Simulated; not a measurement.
This input is the reference run, YN in the rock salt structure (space group Fm-3m, No. 225), computed with Kohn–Sham DFT with the PBE functional, run with PAW and 420 eV plane waves, scalar-relativistic without spin-orbit coupling, earlier PAW set:

Input:
```yaml
crystal:
  lattice:
    - [0, 2.4530237465, 2.4530237465]
    - [2.4530237465, 0, 2.4530237465]
    - [2.4530237465, 2.4530237465, 0]
  atoms:
    - { symbol: N, position: [0, 0, 0] }
    - { symbol: Y, position: [0.5, 0.5, 0.5] }
basis: { ecutwfc: 420, ecutrho_ratio: 4, xc_grid: 2, fft_grid_basis: typed }
kpoints: { mp_grid: { grid: [12, 12, 12] } }
hamiltonian:
  xc: pbe
  dispersion: none
  pseudopotentials: { paw: { folder: ./paw }, kind: paw }
scf: { occupations: { method: fermi_dirac, width: 0.05 }, convergence: { dr2_threshold: 0.0000000002 } }
output: { forces: true, stress: true }
checkpoint: { write: state.ck, write_every: 1000 }
```

### Question
Write the input for this change: tensile biaxial strain of 2.24 % in the plane normal to [001], as in epitaxy on a mismatched substrate; the out-of-plane cell vector and the atoms relax.

### Answer
Input:
```yaml
crystal:
  lattice:
    - [3.5468072788, 0, 0]
    - [0, 3.5468072788, 0]
    - [1.7734036394, -1.7734036394, 2.4255498805]
  atoms:
    - { symbol: N, position: [0, 0, 0] }
    - { symbol: Y, position: [0.5, 0.5, 0] }
basis: { ecutwfc: 420, ecutrho_ratio: 4, xc_grid: 2, fft_grid_basis: typed }
kpoints: { mp_grid: { grid: [12, 12, 12] } }
hamiltonian:
  xc: pbe
  dispersion: none
  pseudopotentials: { paw: { folder: ./paw }, kind: paw }
scf: { occupations: { method: fermi_dirac, width: 0.05 } }
relax: { f_tol: 0.005, max_steps: 50, cell: { stress_tol: 0.01, fix: [a, b, gamma] } }
output: { forces: true, stress: true }
checkpoint: { write: state.ck, write_every: 1000 }
```
This is the input that was run; other choices of cell and start would serve too.

No phonon test of stability was made.
